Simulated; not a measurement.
**Li(Ga,Al)O2: Al7GaLi8O16**

A 32-atom cell of Li(Ga,Al)O2 started in the beta-NaFeO2 type (Pna2_1) structure, site fractions Ga 0.125, Al 0.875, short-range order -0.14 in the first shell of the mixed sites (0 is random, a negative value favours unlike neighbours), space group P1 at the end.

Values marked by level come from PBE (plane waves to 420 eV, PAW); HSE06 (plane waves to 420 eV, PAW). Geometries and values that name no level are of the first. Spin–orbit coupling is left out; PBE gaps are too small against experiment. Its k-point mesh 4×4×4, Fermi–Dirac width 0.01 eV. HSE06 ran on meshes of its own (3×3×3); its edges and gaps are taken over the mesh and over extra points off it, mostly where PBE has its edges.

volume per atom: 10.49 Å³
Li–O bonds: 2.013 Å on average, from 1.972 to 2.038 (32)
Al–O bonds: 1.784 Å on average, from 1.778 to 1.790 (28)
shortest Al–Li distances (contacts between cations, not bonds): 3.025 Å on average, from 3.016 to 3.036 (7)
Ga–O bonds: 1.867 Å on average, from 1.862 to 1.872 (4)
coordination: Li, Al and Ga have four oxygen neighbours each on average, as in the ideal type
PBE gap over the mesh and a search of the zone: 4.63 eV
HSE06 gap (3×3×3 mesh and extra points off it): 6.37 eV

```xyz
32
Lattice="-5.3319 0.0002 -4.9673 5.3313 0.0024 -4.9668 -0.0016 -6.3379 -4.9654" Properties=species:S:1:pos:R:3 pbc="T T T"
Li     3.1121    -0.7912    -5.0068
Li    -2.2244    -0.7830    -4.9988
Li     2.2183    -5.5603    -7.4694
Li    -3.1170    -5.5572    -7.5022
Li    -0.4373    -3.9553   -12.4366
Li    -0.4316    -3.9523    -7.5037
Li     0.4509    -2.3696    -5.0070
Li     0.4352    -2.3681    -9.9676
Al     0.3973    -5.5495    -9.9368
Al     0.4313    -5.5445    -4.9686
Al    -0.4192    -0.8006    -2.4874
Al    -0.4231    -0.7968    -7.4577
Al     2.2455    -2.3596    -7.4331
Al    -3.0903    -2.3578    -7.4707
Ga     3.0874    -3.9712    -9.9400
Al    -2.2494    -3.9661    -9.9305
O     -2.1268    -0.9434    -2.9746
O     -2.1278    -0.9332    -7.9575
O     -3.1901    -5.4090   -10.4087
O      2.0968    -5.4688   -10.4636
O     -0.5367    -4.1011   -10.4085
O     -0.4594    -4.0859    -5.4918
O      0.5430    -2.2222    -7.9401
O      0.5312    -2.2300    -2.9850
O      2.9906    -3.8459    -8.0746
O     -2.3460    -3.8256    -8.1491
O      2.3449    -2.5008    -5.6559
O     -3.0331    -2.4454    -5.6863
O      5.0061    -0.6509    -5.6762
O     -0.3451    -0.6635    -5.6783
O      0.3210    -5.6823    -8.1588
O      0.3121    -5.6736   -13.1267
```
